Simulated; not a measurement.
A structure of Ni-slab on GaN-ML (a run towards one local minimum of the spacing) (the planes next to the gap being Ga/N below and Ni above; GaN-ML a predicted or substrate-bound sheet, here free; layers strained to one cell; started ferromagnetic) off equilibrium:

```yaml
crystal:
  lattice:
    - [6.41409, 0.00000, 0.00000]
    - [-3.20705, 5.55477, 0.00000]
    - [0.00000, 0.00000, 27.12800]
  atoms:
    - { symbol: Ga, position: [0.16667, 0.33333, 0.35019] }
    - { symbol: Ga, position: [0.16667, 0.83333, 0.35019] }
    - { symbol: Ga, position: [0.66667, 0.33333, 0.35019] }
    - { symbol: Ga, position: [0.66667, 0.83333, 0.35019] }
    - { symbol: N, position: [0.33333, 0.16667, 0.35019] }
    - { symbol: N, position: [0.33333, 0.66667, 0.35019] }
    - { symbol: N, position: [0.83333, 0.16667, 0.35019] }
    - { symbol: N, position: [0.83333, 0.66667, 0.35019] }
    - { symbol: Ni, position: [0.23810, 0.04762, 0.42760], spin: 0.7 }
    - { symbol: Ni, position: [0.38095, 0.47619, 0.42760], spin: 0.7 }
    - { symbol: Ni, position: [0.52381, 0.90476, 0.42760], spin: 0.7 }
    - { symbol: Ni, position: [0.66667, 0.33333, 0.42760], spin: 0.7 }
    - { symbol: Ni, position: [0.80952, 0.76190, 0.42760], spin: 0.7 }
    - { symbol: Ni, position: [0.95238, 0.19048, 0.42760], spin: 0.7 }
    - { symbol: Ni, position: [0.09524, 0.61905, 0.42760], spin: 0.7 }
    - { symbol: Ni, position: [0.04762, 0.80952, 0.50167], spin: 0.7 }
    - { symbol: Ni, position: [0.19048, 0.23809, 0.50167], spin: 0.7 }
    - { symbol: Ni, position: [0.33333, 0.66667, 0.50167], spin: 0.7 }
    - { symbol: Ni, position: [0.47619, 0.09524, 0.50167], spin: 0.7 }
    - { symbol: Ni, position: [0.61905, 0.52381, 0.50167], spin: 0.7 }
    - { symbol: Ni, position: [0.76191, 0.95238, 0.50167], spin: 0.7 }
    - { symbol: Ni, position: [0.90476, 0.38095, 0.50167], spin: 0.7 }
    - { symbol: Ni, position: [0.00000, 0.00000, 0.57573], spin: 0.7 }
    - { symbol: Ni, position: [0.14286, 0.42857, 0.57573], spin: 0.7 }
    - { symbol: Ni, position: [0.28571, 0.85714, 0.57573], spin: 0.7 }
    - { symbol: Ni, position: [0.42857, 0.28571, 0.57573], spin: 0.7 }
    - { symbol: Ni, position: [0.57143, 0.71429, 0.57573], spin: 0.7 }
    - { symbol: Ni, position: [0.71429, 0.14286, 0.57573], spin: 0.7 }
    - { symbol: Ni, position: [0.85714, 0.57143, 0.57573], spin: 0.7 }
    - { symbol: Ni, position: [0.23810, 0.04762, 0.64979], spin: 0.7 }
    - { symbol: Ni, position: [0.38095, 0.47619, 0.64979], spin: 0.7 }
    - { symbol: Ni, position: [0.52381, 0.90476, 0.64979], spin: 0.7 }
    - { symbol: Ni, position: [0.66667, 0.33333, 0.64979], spin: 0.7 }
    - { symbol: Ni, position: [0.80952, 0.76190, 0.64979], spin: 0.7 }
    - { symbol: Ni, position: [0.95238, 0.19048, 0.64979], spin: 0.7 }
    - { symbol: Ni, position: [0.09524, 0.61905, 0.64979], spin: 0.7 }
```

Computed with PBE+D3(BJ) (plane waves to 420 eV, PAW). Scalar-relativistic, without spin–orbit coupling. Its k-point mesh 6×6×1, Fermi–Dirac width 0.05 eV. A dipole correction is on.

Question: What forces act on the atoms (eV/Å, in the order given)?

Answer: 
```json
[
 {"atom": "Ga1", "Fx": "0.024", "Fy": "-0.114", "Fz": "-0.300"},
 {"atom": "Ga2", "Fx": "-0.111", "Fy": "0.036", "Fz": "-0.300"},
 {"atom": "Ga3", "Fx": "0.000", "Fy": "0.000", "Fz": "-2.139"},
 {"atom": "Ga4", "Fx": "0.087", "Fy": "0.078", "Fz": "-0.300"},
 {"atom": "N5", "Fx": "-0.129", "Fy": "-0.341", "Fz": "-0.992"},
 {"atom": "N6", "Fx": "0.000", "Fy": "0.000", "Fz": "-1.060"},
 {"atom": "N7", "Fx": "0.359", "Fy": "0.059", "Fz": "-0.992"},
 {"atom": "N8", "Fx": "-0.231", "Fy": "0.282", "Fz": "-0.992"},
 {"atom": "Ni9", "Fx": "0.282", "Fy": "0.750", "Fz": "-0.152"},
 {"atom": "Ni10", "Fx": "0.100", "Fy": "0.307", "Fz": "0.849"},
 {"atom": "Ni11", "Fx": "-0.316", "Fy": "-0.067", "Fz": "0.849"},
 {"atom": "Ni12", "Fx": "0.000", "Fy": "0.000", "Fz": "3.790"},
 {"atom": "Ni13", "Fx": "0.509", "Fy": "-0.619", "Fz": "-0.152"},
 {"atom": "Ni14", "Fx": "-0.791", "Fy": "-0.131", "Fz": "-0.152"},
 {"atom": "Ni15", "Fx": "0.216", "Fy": "-0.240", "Fz": "0.849"},
 {"atom": "Ni16", "Fx": "0.090", "Fy": "0.074", "Fz": "-0.054"},
 {"atom": "Ni17", "Fx": "-0.109", "Fy": "0.041", "Fz": "-0.054"},
 {"atom": "Ni18", "Fx": "0.000", "Fy": "0.000", "Fz": "0.119"},
 {"atom": "Ni19", "Fx": "0.052", "Fy": "-0.040", "Fz": "0.182"},
 {"atom": "Ni20", "Fx": "-0.060", "Fy": "-0.025", "Fz": "0.182"},
 {"atom": "Ni21", "Fx": "0.019", "Fy": "-0.115", "Fz": "-0.054"},
 {"atom": "Ni22", "Fx": "0.008", "Fy": "0.065", "Fz": "0.182"},
 {"atom": "Ni23", "Fx": "0.000", "Fy": "0.000", "Fz": "-0.042"},
 {"atom": "Ni24", "Fx": "-0.012", "Fy": "-0.001", "Fz": "0.040"},
 {"atom": "Ni25", "Fx": "0.005", "Fy": "0.010", "Fz": "0.040"},
 {"atom": "Ni26", "Fx": "0.017", "Fy": "0.004", "Fz": "-0.005"},
 {"atom": "Ni27", "Fx": "0.006", "Fy": "-0.010", "Fz": "0.040"},
 {"atom": "Ni28", "Fx": "-0.013", "Fy": "0.013", "Fz": "-0.005"},
 {"atom": "Ni29", "Fx": "-0.005", "Fy": "-0.017", "Fz": "-0.005"},
 {"atom": "Ni30", "Fx": "0.013", "Fy": "-0.011", "Fz": "0.087"},
 {"atom": "Ni31", "Fx": "-0.004", "Fy": "-0.016", "Fz": "0.082"},
 {"atom": "Ni32", "Fx": "0.015", "Fy": "0.005", "Fz": "0.082"},
 {"atom": "Ni33", "Fx": "0.000", "Fy": "0.000", "Fz": "0.121"},
 {"atom": "Ni34", "Fx": "-0.016", "Fy": "-0.006", "Fz": "0.087"},
 {"atom": "Ni35", "Fx": "0.002", "Fy": "0.017", "Fz": "0.087"},
 {"atom": "Ni36", "Fx": "-0.012", "Fy": "0.011", "Fz": "0.082"}
]
```
